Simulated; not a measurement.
CdS in the zinc blende type, held in plane at the (001) lattices named and relaxed along the normal at PBE; compressive side. Left out are strains over 5 %, unequal in-plane strains and gaps under 0.1 eV.

All values below come from PBE (plane waves to 420 eV, PAW). Scalar-relativistic, without spin–orbit coupling; PBE gaps are too small against experiment.

```tsv
in-plane lattice of	in-plane strain (%)	PBE gap (eV)
MgS	-3.840	0.98
AlAs	-3.310	0.99
ZnSe	-3.250	0.99
Ge	-2.680	1.00
CdS -1 %	-1.000	1.03
```

Problem. Does y = a + b x describe these rows, with x the second column and y the third?

Solution. The values span 0.05 only, too little against their rounding to fit.
